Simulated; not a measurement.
## Response to strain in KTaO3

Base system: KTaO$_{3}$ in the cubic perovskite structure (space group Pm-3m, No. 221; a = 3.985 Å). Axes: x, y, z lie along the cube axes.

Strains are applied to the cell and any free atomic positions relax; under biaxial strain the out-of-plane vector relaxes too.

Calculations: DFT with PBEsol, PAW potentials and a 420 eV plane-wave cutoff, no spin-orbit coupling.

Candidates:
(a) biaxial strain −1.00 %, plane normal [111], relaxed out of plane
(b) biaxial strain −0.50 %, plane normal [111], relaxed out of plane
(c) biaxial strain −1.50 %, plane normal [111], relaxed out of plane
(d) biaxial strain −2.00 %, plane normal [111], relaxed out of plane

**Question.** Order them by out-of-plane strain, highest first.

**Answer.** (d) biaxial strain −2.00 %, plane normal [111], relaxed out of plane (+1.69 %), (c) biaxial strain −1.50 %, plane normal [111], relaxed out of plane (+1.26 %), (a) biaxial strain −1.00 %, plane normal [111], relaxed out of plane (+0.83 %), (b) biaxial strain −0.50 %, plane normal [111], relaxed out of plane (+0.41 %)

No phonon test of stability was made.
